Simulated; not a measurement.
Take YN in the rock salt structure (space group Fm-3m, No. 225; a = 4.906 Å) as the base.

Structures relaxed with the program, PBE, PAW, cutoff 420 eV, no spin-orbit coupling.

Base:

Simulated powder pattern, Cu Kα1, λ = 1.54056 Å (kinematic, ideal powder, no thermal factors, no anomalous dispersion; the 14 strongest lines at most, above 2 %, up to 2θ = 90°):

| 2θ (°) | I/Imax (%) | hkl |
|---|---|---|
| 31.56 | 100 | (111) |
| 36.60 | 93 | (200) |
| 52.73 | 61 | (220) |
| 62.77 | 45 | (311) |
| 65.90 | 20 | (222) |
| 77.81 | 9.3 | (400) |
| 86.38 | 20 | (331) |
| 89.20 | 27 | (420) |

The change: the cell is scaled by 1.0300 in all directions; the atoms relax in the strained cell.

Q: How do the reflections move or split?

A: 
Simulated powder pattern, Cu Kα1, λ = 1.54056 Å (kinematic, ideal powder, no thermal factors, no anomalous dispersion; the 14 strongest lines at most, above 2 %, up to 2θ = 90°):

```csv
2θ (°),I/Imax (%),hkl
30.62,100,(111)
35.50,94,(200)
51.08,63,(220)
60.74,46,(311)
63.75,21,(222)
75.14,9.5,(400)
83.28,20,(331)
85.96,27,(420)
```

The indices refer to the base's conventional cell; one index is shown for lines that coincide.

Whether these cells are dynamically stable was not tested.
